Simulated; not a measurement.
The parent structure is AlNi in the CsCl type structure (space group Pm-3m, No. 221; a = 2.8930 Å; non-magnetic). Axes: x, y, z lie along the cube axes.

Method: PBE/PAW, scalar-relativistic without spin-orbit coupling.

Base values:

```
Property                        Result
-----------------------------  -------
Pressure                       0.0 GPa
Shortest interatomic distance  2.505 Å
```

The change: tensile biaxial strain of 3.69 % in the plane normal to [110], as in epitaxy on a mismatched substrate; the out-of-plane cell vector and the atoms relax.

Problem. What happens to the pressure?

Solution. The pressure (mean of the normal stresses, compression positive) goes from zero to -6.4 GPa.

Problem. What does the calculation give for the energy relative to the base after the change?

Solution. The energy increases by 29 meV/atom.

Problem. Predict the new shortest interatomic distance.

Solution. The shortest interatomic distance shrinks by 0.009 Å (2.505 Å → 2.496 Å).

Without a gap, meshes like the base's 16×16×16 leave anisotropic stresses uncertain by several tenths of a GPa, and small strain energies with them. No phonon test of stability was made. Starting moments died away, wholly or in part, for the base; another magnetic solution may exist. All final runs are without spin polarisation.
